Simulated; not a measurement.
Consider a 24-atom cell of (Pb,Zr)O2 started in the rutile structure, site fractions Pb 0.500, Zr 0.500, short-range order -1.00 among the nearest mixed sites of the first mixed sublattice (0 is random, a negative value favours unlike neighbours), space group P-42_1m at the end, an ordered arrangement that its symmetry holds. Its start:

```yaml
crystal:
  lattice:
    - [5.00357, 5.00357, 0.00000]
    - [-5.00357, 5.00357, 0.00000]
    - [0.00000, 0.00000, 6.73232]
  atoms:
    - { symbol: Pb, position: [0.00000, 0.00000, 0.00133] }
    - { symbol: Zr, position: [0.00000, 0.00000, 0.49764] }
    - { symbol: Pb, position: [0.50000, 0.50000, 0.00133] }
    - { symbol: Zr, position: [0.50000, 0.50000, 0.49764] }
    - { symbol: Zr, position: [0.50000, 0.00000, 0.25236] }
    - { symbol: Pb, position: [0.50000, 0.00000, 0.74867] }
    - { symbol: Zr, position: [0.00000, 0.50000, 0.25236] }
    - { symbol: Pb, position: [0.00000, 0.50000, 0.74867] }
    - { symbol: O, position: [0.30754, 0.00000, 0.00742] }
    - { symbol: O, position: [0.30074, 0.00000, 0.49094] }
    - { symbol: O, position: [0.80754, 0.50000, 0.00742] }
    - { symbol: O, position: [0.80074, 0.50000, 0.49094] }
    - { symbol: O, position: [0.50000, 0.30074, 0.25906] }
    - { symbol: O, position: [0.50000, 0.30754, 0.74258] }
    - { symbol: O, position: [0.00000, 0.80074, 0.25906] }
    - { symbol: O, position: [0.00000, 0.80754, 0.74258] }
    - { symbol: O, position: [0.50000, 0.69926, 0.25906] }
    - { symbol: O, position: [0.50000, 0.69246, 0.74258] }
    - { symbol: O, position: [0.00000, 0.19926, 0.25906] }
    - { symbol: O, position: [0.00000, 0.19246, 0.74258] }
    - { symbol: O, position: [0.69246, 0.00000, 0.00742] }
    - { symbol: O, position: [0.69926, 0.00000, 0.49094] }
    - { symbol: O, position: [0.19246, 0.50000, 0.00742] }
    - { symbol: O, position: [0.19926, 0.50000, 0.49094] }
```

Method: PBE (plane waves to 420 eV, PAW). Spin–orbit coupling is left out; with elements this heavy it can move edges by tenths of an eV. Its k-point mesh 4×4×4, Fermi–Dirac width 0.01 eV.

Task: Predict the alloy's volume, bond lengths and gap.

Result: 
```
Item                                                                                                                                                                                                                                Result
--------------------------------------------------------  --------------------------------------------------------------------------------------------------------------------------------------------------------------------------------
volume per atom                                                                                                                                                                                                                   13.90 Å³
O–Pb bonds (within 1.22 times the sum of covalent radii)                                                                                                                                      2.210 Å on average, from 2.172 to 2.234 (24)
O–Zr bonds (within 1.22 times the sum of covalent radii)                                                                                                                                      2.120 Å on average, from 2.101 to 2.138 (24)
check of the structure type                               rutile coordination kept: each Pb and Zr has six O neighbours, each O three cations
PBE gap over the mesh and listed points off it                                                                                                                                                                                     0.90 eV
```
